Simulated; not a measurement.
The reference is YLuO3 in the cubic perovskite structure, with Lu on the A site and Y at the centres of the oxygen octahedra (space group Pm-3m, No. 221; a = 4.2238 Å; a hypothetical phase, not in the database extracts checked). Axes: x, y, z lie along the cube axes.

The values are results of plane-wave PAW DFT at the PBEsol level (unnamed code 420 eV), spin-orbit coupling left out, not measurements.

A first run, uniaxial strain ε_zz = −2.14 %, gives secant values C11 ≈ 370 GPa and C12 ≈ 46 GPa from its stress. A second run applies uniaxial stress, 8 GPa tension along x.

Question: What does linear elasticity predict for Young's modulus in the second run, and what does the run give?

Answer: Linear elasticity: (C11 − C12)(C11 + 2 C12)/(C11 + C12) = 360 GPa. The run gives 280 GPa; the difference is mainly nonlinear elasticity: the constants come from a compressed cell, where the crystal is stiffer, and the second run stretches it, which softens it.

Stability under load was not tested beyond the relaxation. Many cubic perovskites are stable only at high temperature; tilts and polar distortions were not tested.
